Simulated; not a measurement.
# Be: transverse stress against strain

Be (hcp, P6_3/mmc, 7.907 Å³/atom at rest, c along z) under a strain ε along a direction in the basal plane (axis x), the other axes held. PBE in a plane-wave DFT program (PAW, default set), 420 eV, 29×29×16 Γ-centred mesh, Fermi-Dirac smearing 0.10 eV; ions are relaxed within the symmetry of each cell. Stress is positive for a compressed cell.

Here s stands for strain and y for stress zz.

```
strain (%)  stress zz (GPa)
----------  ---------------
-1.50                  0.09
-1.00                  0.07
-0.50                  0.04
0.00                   0.00
0.50                  -0.07
1.00                  -0.15
1.50                  -0.25
3.00                      ?
```

Using a straight line, estimate the missing y at s = 3.00 from the other rows, showing the fit.

Means: s 0, y -0.039. About the means, the sum of products is -0.78500 and the sum of squares of s is 7.0000; the slope is their ratio. Least squares gives y = -0.039 - 0.1121·s. Residuals (row less fit): -0.039, -0.003, 0.023, 0.039, 0.025, 0.001, -0.043; standard error 0.035 (degrees of freedom: 5). The slope gives the elastic constant C13 = 11.2 ± 1.3 GPa. At the withheld row, y = -0.039 - 0.1121 × 3.0 = -0.375 GPa. The calculation gives -0.62 GPa, 0.245 GPa below the prediction (34.5 % of the range of y in the table). The row lies outside the fitted rows, so this is an extrapolation. From the scatter of the fitted rows alone, a prediction at this place has a standard error of 0.054 GPa, so the miss is 4.5 times that.

One order more, fitted to all 13 runs of the series, follows each within 0.01, so the miss is the next term of a smooth law. In a metal these values are sensitive to mesh and smearing; energies are taken to zero smearing, stresses follow the free energy. Rows are the converged runs of the series near zero and its far end; series whose fitted rows scatter by over a few per cent of the range, as at a crossing or softening among them, aren't shown in this form. Most that stay on the fit to the last digits aren't either.
